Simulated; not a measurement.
Spacing of the highest filled and lowest empty level at the zone centre in eight small model glasses of hand-chosen composition and density, fast-quenched (anions pushed apart in CHGNet runs), each at its PBE geometry, by PBE and by r2SCAN (plane waves, PAW). The cells are the first eight to finish that balance their formal charges (silver counted as neutral atoms; Si16O24C16H40 is the exception, short of hydrogen if carbon counts as −4), show no moments and no lower geometry on charging where those were tested, and have a gap at both levels; defect levels can set the spacings.

```json
[
 {"cell": "In9Ga9Zn9O35F2", "quench by": "CHGNet", "pressure (GPa)": "0.1", "levels at the gap": "localised at the filled edge", "PBE (eV)": "0.59", "experiment, tabulated (eV)": "-"},
 {"cell": "Ga24O38Sn", "quench by": "CHGNet", "pressure (GPa)": "-0.9", "levels at the gap": "localised at the filled edge", "PBE (eV)": "1.40", "experiment, tabulated (eV)": "-"},
 {"cell": "In24O38Ge", "quench by": "CHGNet", "pressure (GPa)": "-0.5", "levels at the gap": "localised at the filled edge", "PBE (eV)": "0.39", "experiment, tabulated (eV)": "-"},
 {"cell": "Si24O48Ag2", "quench by": "CHGNet", "pressure (GPa)": "-0.7", "levels at the gap": "localised at both edges", "PBE (eV)": "1.88", "experiment, tabulated (eV)": "-"},
 {"cell": "Si24O49H2", "quench by": "CHGNet", "pressure (GPa)": "0.0", "levels at the gap": "localised at the filled edge", "PBE (eV)": "4.48", "experiment, tabulated (eV)": "-"},
 {"cell": "Si30N41Al", "quench by": "CHGNet", "pressure (GPa)": "0.2", "levels at the gap": "localised at the filled edge", "PBE (eV)": "2.33", "experiment, tabulated (eV)": "-"},
 {"cell": "Hf18O38Si", "quench by": "CHGNet", "pressure (GPa)": "1.1", "levels at the gap": "localised at the filled edge", "PBE (eV)": "4.01", "experiment, tabulated (eV)": "-"},
 {"cell": "Si16O24C16H40", "quench by": "CHGNet", "pressure (GPa)": "0.1", "levels at the gap": "localised at the empty edge", "PBE (eV)": "1.19", "experiment, tabulated (eV)": "-"}
]
```

Task: What does r2SCAN give, and how does it move these values against PBE?

Result: In9Ga9Zn9O35F2 1.03, Ga24O38Sn 1.90, In24O38Ge 0.81, Si24O48Ag2 2.12, Si24O49H2 5.16, Si30N41Al 2.75, Hf18O38Si 4.50, Si16O24C16H40 1.34 eV. It raises them by +0.15 to +0.68 eV, +0.42 eV on average. A straight line through the eight gives r2SCAN = 1.06 × PBE +0.30 eV, with a scatter of 0.13 eV.
